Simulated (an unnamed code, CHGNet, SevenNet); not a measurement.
**MoS2 (R3m, No. 160; start mp-1434; the layered 3R polytype, a known phase beside the commoner 2H): properties by level of theory**

```csv
level (code),equilibrium lattice constant a (Å),lattice parameter c (Å)
CHGNet-r²SCAN (CHGNet),3.185,19.570
SevenNet-l3i5 (SevenNet),3.189,22.706
PBE (unnamed code),3.185,22.163
PBEsol (unnamed code),3.143,18.853
```

Caveats: the relaxation could not lower the start's symmetry, so the cell can be a saddle point above a distorted one (CHGNet-r²SCAN, SevenNet-l3i5, PBE, PBEsol). The unnamed code's density-functional and Hartree–Fock values are scalar-relativistic unless marked +SOC, with PAW data made under PBE.

The computed numbers hold no vibrational or temperature effects. The PBE and PBEsol runs have no dispersion correction. The layers are held together largely by van der Waals forces, so c, which spans three layers, depends strongly on the level, and PBE leaves the layers too far apart.

A start named mp-… is a Materials Project structure.

The unnamed code is a first-principles code.
